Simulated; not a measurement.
Consider a (001) superlattice of 5 double layers of GaSb and 7 of InP (both in the zinc blende type), in-plane lattice that of InP; the cell holds Ga5Sb5In7P7; its two interfaces are unlike, and offsets are their mean.

Calculation: PBE (plane waves to 420 eV, PAW). No spin–orbit coupling; with elements this heavy it can move edges by tenths of an eV. Its k-point mesh 7×7×1, Fermi–Dirac width 0.01 eV.

Task: Predict its period and gap.

Result: 
- period: 36.94 Å
- in-plane lattice vector: 4.215 Å
- strain of bulk GaSb held on this lattice, in plane and along the normal: -4.09 %, then +3.34 %
- PBE gap of the superlattice over the mesh and listed points off it: under 0.05 eV
- slope of the mean potential energy in GaSb: -0.3 MV/cm × e
- slope of the mean potential energy in InP: +0.5 MV/cm × e
